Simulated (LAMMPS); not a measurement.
An MD run on a melt made from Cu (fcc) with 75 % of Cu sites Ni, 4000 atoms, at 1880 K and 0 GPa, brought to that temperature within a few picoseconds.

Computed with classical MD, pair style eam/alloy, file CuNi.eam.alloy (LAMMPS).

| angle (°) | probability per degree, Cu-Ni-Ni | probability per degree, Ni-Ni-Ni | probability per degree, Cu-Ni-Cu |
|---|---|---|---|
| 31.50 | 0.0000 | 0.0000 | 0.0000 |
| 34.50 | 0.0000 | 0.0001 | 0.0001 |
| 37.50 | 0.0004 | 0.0006 | 0.0006 |
| 40.50 | 0.0019 | 0.0026 | 0.0030 |
| 43.50 | 0.0049 | 0.0061 | 0.0059 |
| 46.50 | 0.0086 | 0.0095 | 0.0091 |
| 49.50 | 0.0116 | 0.0118 | 0.0123 |
| 52.50 | 0.0138 | 0.0132 | 0.0135 |
| 55.50 | 0.0140 | 0.0138 | 0.0139 |
| 58.50 | 0.0137 | 0.0129 | 0.0137 |
| 61.50 | 0.0123 | 0.0115 | 0.0113 |
| 64.50 | 0.0112 | 0.0100 | 0.0101 |
| 67.50 | 0.0093 | 0.0084 | 0.0080 |
| 70.50 | 0.0080 | 0.0075 | 0.0069 |
| 73.50 | 0.0073 | 0.0070 | 0.0066 |
| 76.50 | 0.0070 | 0.0066 | 0.0067 |
| 79.50 | 0.0067 | 0.0066 | 0.0061 |
| 82.50 | 0.0066 | 0.0069 | 0.0061 |
| 85.50 | 0.0072 | 0.0074 | 0.0077 |
| 88.50 | 0.0076 | 0.0077 | 0.0075 |
| 91.50 | 0.0082 | 0.0085 | 0.0079 |
| 94.50 | 0.0086 | 0.0092 | 0.0087 |
| 97.50 | 0.0094 | 0.0095 | 0.0096 |
| 100.5 | 0.0095 | 0.0098 | 0.0097 |
| 103.5 | 0.0101 | 0.0101 | 0.0097 |
| 106.5 | 0.0101 | 0.0102 | 0.0102 |
| 109.5 | 0.0095 | 0.0101 | 0.0107 |
| 112.5 | 0.0099 | 0.0099 | 0.0100 |
| 115.5 | 0.0094 | 0.0095 | 0.0102 |
| 118.5 | 0.0089 | 0.0088 | 0.0093 |
| 121.5 | 0.0083 | 0.0080 | 0.0086 |
| 124.5 | 0.0074 | 0.0075 | 0.0078 |
| 127.5 | 0.0075 | 0.0073 | 0.0075 |
| 130.5 | 0.0068 | 0.0068 | 0.0068 |
| 133.5 | 0.0064 | 0.0063 | 0.0069 |
| 136.5 | 0.0060 | 0.0060 | 0.0062 |
| 139.5 | 0.0058 | 0.0059 | 0.0057 |
| 142.5 | 0.0052 | 0.0056 | 0.0056 |
| 145.5 | 0.0050 | 0.0051 | 0.0045 |
| 148.5 | 0.0046 | 0.0046 | 0.0043 |
| 151.5 | 0.0044 | 0.0044 | 0.0044 |
| 154.5 | 0.0039 | 0.0041 | 0.0035 |
| 157.5 | 0.0036 | 0.0036 | 0.0036 |
| 160.5 | 0.0032 | 0.0034 | 0.0032 |
| 163.5 | 0.0029 | 0.0028 | 0.0027 |
| 166.5 | 0.0024 | 0.0022 | 0.0026 |
| 169.5 | 0.0019 | 0.0019 | 0.0021 |
| 172.5 | 0.0013 | 0.0012 | 0.0014 |
| 175.5 | 0.0008 | 0.0008 | 0.0008 |
| 178.5 | 0.0003 | 0.0003 | 0.0002 |

Main features:
- state found: liquid
- most common Cu-Ni-Ni angle: in the 3° bin centred on 55.5° (mean of all 96°)
- most common Ni-Ni-Ni angle: in the 3° bin centred on 55.5° (mean of all 96°)
- most common Cu-Ni-Cu angle: in the 3° bin centred on 55.5° (mean of all 96°)

Caution: a run this short can hold a crystal over, or a liquid under, the potential's melting point.
